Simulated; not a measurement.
Al (fcc), Σ13 (510) [001] symmetric tilt. One Zn atom replaces one Al atom in a bicrystal of 42 atoms (one solute to 42 Å² of one boundary, a high coverage); atoms relaxed, cell held. Energies count from the site farthest from both boundaries, which lies only 4.4 Å away; negative means that the solute is drawn to the site. The cell is neutral. k-points: Γ-centred 3×8×2 mesh; occupations: Fermi-Dirac, 0.10 eV; spin polarisation not allowed. Spin-orbit coupling is left out.

Sites tried, by distance from the nearest boundary plane (Å): 0.16, 0.41, 0.70, 1.55.

Does Zn segregate by PBE, and with what energy at each site?

0.16 Å: 0.13 eV; 0.41 Å: 0.12 eV; 0.70 Å: 0.17 eV; 1.55 Å: 0.21 eV. No site tried binds it by more than 0.05 eV.
